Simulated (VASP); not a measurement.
TiN: transverse stress against strain

TiN (rock salt, Fm-3m, 9.528 Å³/atom and stress up to 0.02 GPa in the relaxed cell, cube axes along x, y and z) under a strain ε along a cube axis (axis z), the other axes held. r2SCAN in VASP (plane waves, PAW), 600 eV, 18×18×18 Γ-centred mesh, Methfessel-Paxton smearing 0.10 eV; ions are relaxed, or left where forces stay under 0.02 eV/Å, within the symmetry of each cell. Stress is positive for a compressed cell.

Here s stands for strain and y for stress xx.

```
strain (%)  stress xx (GPa)
----------  ---------------
-1.50                  2.09
-1.00                  1.39
-0.50                  0.70
0.00                   0.02
0.50                  -0.65
1.00                  -1.33
1.50                  -2.00
3.00                      ?
```

**Question.** Fit y against s with a straight line, and predict the withheld value at s = 3.00.

**Answer.** Means: s 0, y 0.031. About the means, the sum of products is -9.5300 and the sum of squares of s is 7.0000; the slope is their ratio. Least squares gives y = 0.031 - 1.3614·s. Residuals (row less fit): 0.017, -0.002, -0.012, -0.011, 0.000, 0.000, 0.011; standard error 0.012 (degrees of freedom: 5). The slope gives the elastic constant C12 = about 140 GPa. At the withheld row, y = 0.031 - 1.3614 × 3.0 = -4.053 GPa. The calculation gives -3.86 GPa, 0.193 GPa above the prediction (3.2 % of the range of y in the table). The row lies outside the fitted rows, so this is an extrapolation. From the scatter of the fitted rows alone, a prediction at this place has a standard error of 0.018 GPa, so the miss is 10.7 times that.

A polynomial of degree 2 through the 12 other runs of the series gives -3.90 there, so most of the miss is curvature that the fit leaves out. In a metal these values are sensitive to mesh and smearing; energies are taken to zero smearing, stresses follow the free energy. The runs aren't spin-polarised. For TiN: the electron count is odd and the run is not spin-polarised, which forces a metal. Rows are the converged runs of the series near zero and its far end, less any whose ions stayed unrelaxed beside relaxed ones; series whose fitted rows scatter by over a few per cent of the range, as at a crossing or softening among them, aren't shown in this form. Most that stay on the fit to the last digits aren't either.
